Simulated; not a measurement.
Mg₂Si under load (space group Immm), the program with r2SCAN with spin-orbit coupling, rigid bands. Condition of this run: uniaxial stress along [110] of -1 GPa (compression positive) (the target of the relaxation). Band gap 0.395 eV, N_c = 6.52e18 cm⁻³ and N_v = 2.92e19 cm⁻³ at 300 K, conductivity masses along y (a = (0.02, 3.18, 3.16) Å; b = (3.18, 0.02, 3.16) Å; c = (3.20, 3.20, 0.00) Å) of 0.247 mₑ (electrons) and 0.413 mₑ (holes). Take k_BT = 0.02585 eV.

Q: What thermal injection velocity √(2k_BT/πm) limits a ballistic channel along y?

A: 1.08e7 cm/s for electrons and 8.37e6 cm/s for holes, a ratio of √(m_h/m_e) = 1.29, for dilute carriers.

Q: What built-in voltage has an abrupt junction with N_A = 1e17 and N_D = 1e18 cm⁻³, all dopants ionised?

A: V_bi = E_g/e − (k_BT/e) ln(N_c N_v/(N_A N_D)) = 0.395 − 0.02585 × 7.55 = 0.20 V, for the computed gap.

Q: Find the intrinsic carrier density and the intrinsic Fermi level.

A: n_i = √(N_c N_v) exp(−E_g/2k_BT) = 6.6e15 cm⁻³. The level lies (k_BT/2) ln(N_v/N_c) = 19 meV from mid-gap (positive towards the conduction band). Each 0.1 eV added to the gap lowers n_i by a factor of 6.9.

Rigid bands with the computed gap; masses take one relaxation time for all states.
